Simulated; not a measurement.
NH3 on the 1x1 (100) surface of monoclinic ZrO2 (cut with top plane 2 O), one in a 1x1 cell, started at the site 'over Zr at depth 1.1 Å'

Host crystal: monoclinic ZrO2, with a band gap (PBE, scalar-relativistic without spin-orbit coupling).

The numbers are results of HSE06, at the PBE geometry (plane waves to 420 eV, PAW), not measurements.

Model: 28-atom slab, 9.4 Å thick at the start under the adsorbate (thin: gaps and levels are the slab's own), 3x3x1 mesh, Fermi-Dirac 0.01 eV, dipole correction, single point; no symmetry held, on the structure that PBE left; no spin, no spin-orbit, no U, no dispersion correction. At the end it is bonded to Zr. In PBE it is, or lies within 0.03 eV of, the lowest of the starts that converged; the order may differ at this level.

- adsorption energy against NH3(g) at the same level = -1.32 eV
- change of the step from the bottom to the top vacuum level, against the clean slab = -2.08 eV
- height of the binding atom over the mean of the host atoms within 0.3 Å of the top one = 89.8 pm
- nearest host atoms of the binding atom = Zr at 2.39 Å, O at 2.86 Å, O at 2.95 Å
- caution = the clean host was not checked against rearrangement in a larger or rattled cell
- note = in the relaxation the adsorbate left its starting site by 1.4 Å
- cost = around 40 core-minutes (rough)

A negative adsorption energy means that the adsorbate is more stable on the surface than in its reference.
